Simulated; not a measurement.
We consider cubic perovskite CsCaF₃, described by PBEsol+SOC (PAW).

Run with plane-wave cutoff 520 eV, 8×8×8 k mesh, Fermi–Dirac smearing 0.01 eV, PAW data made under PBE.

Computed points:

```csv
V (Å³/atom),E − E_lowest (meV/atom),P (GPa)
17.058,12.20,3.82
17.421,5.20,2.39
17.784,1.25,1.12
18.147,0.00,0.00
18.510,1.17,-1.01
18.873,4.48,-1.90
19.236,9.70,-2.70
```

Q: Estimate the bulk modulus from the pressures at 17.784 and 18.510 Å³/atom, and compare it with a fit to all energies.

A: B = −V dP/dV. Between V = 17.784 and 18.510 Å³/atom, dP/dV = (-1.01 − (1.12))/(18.510 − 17.784) = -2.93 GPa per Å³/atom; at the midpoint 18.147 Å³/atom this gives B ≈ 53.2 GPa. The third-order Birch–Murnaghan fit gives V0 = 18.146 Å³/atom, B0 = 53.2 GPa, B′ = 4.8, which lies within 1 % of that estimate.

Measured, for comparison: bulk modulus 50.9 GPa (room temperature, not corrected to a static lattice; as tabulated in Vaitheeswaran et al. (2016), arXiv:1609.00541). Computed (rounded) less measured: bulk modulus +5 %. A static lattice is as a rule a little smaller and stiffer than an uncorrected measurement, which can account for part of this.

Note: the relaxation could not lower the start's symmetry, so the cell can be a saddle point above a distorted one.

The computed numbers hold no vibrational or temperature effects.
